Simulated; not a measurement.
The parent structure is ZnSiP₂ in the chalcopyrite structure (space group I-42d, No. 122; a = 5.419 Å, c = 10.539 Å). Axes: x, y, z lie along a, b, c of the conventional cell.

All numbers come from an electronic-structure code, PBE, PAW, cutoff 420 eV, no SOC.

Base values:

Pressure: 0.00 GPa
Valence-band top at Γ: 0.00, -0.13, -0.13 eV

Perturbation: tensor shear ε_xz = +0.98 % (engineering shear γ = 0.0196), atoms relaxed at fixed cell.

Question: What happens to the energy relative to the base, pressure and valence-band top at Γ?

Answer: The energy goes up by 1.6 meV/atom; the pressure (mean of the normal stresses, compression positive) hardly moves (0.00 GPa against 0.01 GPa); the valence-band top at Γ (three highest levels, from the VBM) changes from 0.00, -0.13, -0.13 eV to 0.00, -0.17, -0.20 eV.

The levels and masses belong to the bands next to the band gap. The cells carry an imposed strain or load. Stability against distortions was not tested.
